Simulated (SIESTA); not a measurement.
Checking a run of SIESTA on Cs2IrCl6 (Fm-3m, 9 atoms in the cell). The aim is a self-consistent single point with DFT, GGA PBEsol, numerical atomic orbitals DZP, PseudoDojo PBEsol standard norm-conserving potentials (rewritten from UPF to PSML).

Cell that was meant: a = 7.2810 Å, b = 7.2810 Å, c = 7.2810 Å, α = 60.00°, β = 60.00°, γ = 60.00°.

Part of the input:

```
XC.authors                   PBEsol
PAO.BasisSize                DZP
PAO.EnergyShift              0.01 Ry
MeshCutoff                   30 Ry
%block kgrid.MonkhorstPack
    4   0   0  0.0
    0   4   0  0.0
```

Log, with long lists cut:

```
reinit: Reading from file input.fdf

reinit: System Name: Cs2IrCl6
reinit: System Label: cs2ircl6

NOTE on units for spin output:
   [... lines left out ...]
        5.148465    5.148465    0.000000

outcell: Cell vector modules (Ang)   :    7.281029    7.281029    7.281029
outcell: Cell angles (23,13,12) (deg):     60.0000     60.0000     60.0000
outcell: Cell volume (Ang**3)        :    272.9376
new_DM -- step:     1
Initializing Density Matrix...

Attempting to read DM from file... Failed...
DM filled with atomic data (user-defined):

InitMesh: MESH = 20 x 20 x 20 = 8000
InitMesh: Mesh cutoff (required, used) =    30.000    31.280 Ry

stepf: Fermi-Dirac step function
        iscf     Eharris(eV)        E_KS(eV)     FreeEng(eV)     dDmax    Ef(eV) dHmax(eV)
   scf:    1    -7011.650021    -7050.778331    -7050.957358  0.674431 -2.174699 33.263946
     spin moment: {S} , |S| = {        0.0        0.0    0.97357 }     0.97357
   scf:    2    -7078.849198    -7066.403309    -7066.583778  0.149270 -3.859176 19.988336
     spin moment: {S} , |S| = {        0.0        0.0    0.97065 }     0.97065
   scf:    3    -7073.420598    -7074.521280    -7074.712152  0.237383 -5.928078  2.219038
   [... lines left out ...]
     spin moment: {S} , |S| = {        0.0        0.0    0.65076 }     0.65076
   scf:   28    -7075.022603    -7075.022623    -7075.237228  0.000016 -5.875759  0.000274
     spin moment: {S} , |S| = {        0.0        0.0    0.65053 }     0.65053
   scf:   29    -7075.022595    -7075.022609    -7075.237228  0.000011 -5.875771  0.000262
     spin moment: {S} , |S| = {        0.0        0.0    0.65036 }     0.65036
   scf:   30    -7075.022588    -7075.022598    -7075.237228  0.000008 -5.875778  0.000253
     spin moment: {S} , |S| = {        0.0        0.0    0.65024 }     0.65024
SCF Convergence by DM+H criterion
max |DM_out - DM_in|         :     0.0000083694
max |H_out - H_in|      (eV) :     0.0002528230
SCF cycle converged after 30 iterations

Using DM_out to compute the final energy and forces

siesta: E_KS(eV) =            -7075.0226

siesta: E_KS - E_eggbox =     -7075.0226

siesta: Atomic forces (eV/Ang):
     1   -0.001146   -0.001146   -0.001146
     2    0.001146    0.001146    0.001146
     3   -0.000000   -0.000000    0.000000
     4   -0.058414   -0.058414   -0.493671
     5    0.058414    0.058414    0.493671
     6   -0.493671   -0.058414   -0.058414
     7    0.493671    0.058414    0.058414
     8   -0.058414   -0.493671   -0.058414
     9    0.058414    0.493671    0.058414
   Tot   -0.000000   -0.000000    0.000000
   [... lines left out ...]
siesta: FreeEng =     -7075.237228
siesta: Cell volume =        272.937551 Ang**3
siesta:          33.41511997         49.66394698  kBar
   [... lines left out ...]
     3     0.215014   16.784986    0.383285  Ir
     4    -0.053472    7.053472    0.041749  Cl
     5    -0.053472    7.053472    0.041749  Cl
     6    -0.053472    7.053472    0.041749  Cl
     7    -0.053472    7.053472    0.041749  Cl
     8    -0.053472    7.053472    0.041749  Cl
     9    -0.053472    7.053472    0.041749  Cl
 Total     0.000000                0.650242
```

Task: Is this run sound? If not, what is wrong?

Result: The run is not sound. The fault is a real-space grid (MeshCutoff) far too coarse for these potentials. It spoils the energy, forces and pressure, though the atomic-orbital basis is unchanged. To fix it, raise MeshCutoff and check convergence. The run converged in 30 iterations without an error; against the sound input the free energy falls by 276 meV/atom, the pressure goes from -1.33 to 3.34 GPa, the largest force goes from 0.077 to 0.501 eV/Å and the net moment rises from 0.54 to 0.65 μB per cell.

The sound input it was made from differs as follows (other fixes are possible):
```diff
-MeshCutoff                   30 Ry
+MeshCutoff                   350 Ry
```

With that input, the run converged in 32 iterations: free energy E − TS -7072.7495 eV; Fermi level (on the code's own zero) -5.76 eV; pressure -1.33 GPa; largest force (vector length) 0.077 eV/Å; size of the cell's spin moment 0.54 μB (DFT, GGA PBEsol, numerical atomic orbitals DZP, PseudoDojo PBEsol standard norm-conserving potentials (rewritten from UPF to PSML)).

On the sound input: the starting cell comes from a database of computed structures (which also holds hypothetical and non-ambient phases and stackings), without a prior relaxation at this level. With one magnetic atom in the cell only a parallel order is possible. Low-spin Ir⁴⁺ (5d⁵) has one unpaired electron, so about 1 μB per cell is expected without spin–orbit coupling; the broad Fermi–Dirac smearing of 100 meV partly quenches the moment in both runs. Values carry the incompleteness of an atom-centred basis.
